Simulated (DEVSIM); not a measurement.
Structure: Cr/Ta2O5/p-Si capacitor, at 300 K.

```csv
layer (left to right),material,thickness (nm),Na (cm⁻³)
1,Ta2O5,1.40,-
2,Si,6400,8.1e15
```

Metal gate on the left, work function 4.5 eV. Fixed charge at the semiconductor interface 8.2e10 cm⁻² (in units of +e); interface traps 1.4e12 cm⁻² eV⁻¹, uniform in energy, neutral level at 0.3 of the gap above the valence band.

The device is made up for the run: typed textbook-type constants, with dimensions and the other settings drawn at random. Values at 300 K.

| parameter | Ta2O5 | Si |
|---|---|---|
| gap (eV) | 4.4 | 1.124 |
| affinity (eV) | 3.3 | 4.05 |
| permittivity | 24 | 11.7 |
| Nc (cm⁻³) | - | 2.86e19 |
| Nv (cm⁻³) | - | 3.1e19 |

DEVSIM, 1D Poisson equation in equilibrium, Boltzmann statistics, complete ionisation; no quantum confinement or tunnelling. Metal contacts follow the ideal Schottky-Mott rule: no Fermi-level pinning, no interface dipoles.

Q: Tabulate band edges, carrier densities and field at 0.0 V on the gate.

A: Energies count from the Fermi level of the right contact; mesh points crowd at the junctions.

```csv
x (μm),Ec (eV),Ev (eV),n (cm⁻³),p (cm⁻³),field (V/cm)
0.000,1.200,-3.200,< 1e2,< 1e2,45000
0.0006858,1.203,-3.197,< 1e2,< 1e2,45000
0.001375,1.206,-3.194,< 1e2,< 1e2,59000
0.002604,0.460,-0.664,5.3e11,2.2e8,33000
0.006774,0.474,-0.650,3.1e11,3.7e8,32000
0.01401,0.497,-0.627,1.3e11,9.0e8,31000
0.03027,0.546,-0.578,1.9e10,6.0e9,29000
0.08047,0.676,-0.448,1.2e8,9.3e11,23000
0.1752,0.837,-0.287,250000,4.7e14,11000
0.3689,0.909,-0.215,15000,7.6e15,360
0.7773,0.911,-0.213,14000,8.1e15,≈ 0
2.148,0.911,-0.213,14000,8.1e15,≈ 0
4.197,0.911,-0.213,14000,8.1e15,≈ 0
5.356,0.911,-0.213,14000,8.1e15,≈ 0
6.024,0.911,-0.213,14000,8.1e15,≈ 0
6.223,0.911,-0.213,14000,8.1e15,≈ 0
6.317,0.911,-0.213,14000,8.1e15,≈ 0
6.364,0.911,-0.213,14000,8.1e15,≈ 0
6.388,0.911,-0.213,14000,8.1e15,≈ 0
6.396,0.911,-0.213,14000,8.1e15,≈ 0
6.399,0.911,-0.213,14000,8.1e15,≈ 0
6.401,0.911,-0.213,14000,8.1e15,≈ 0
```
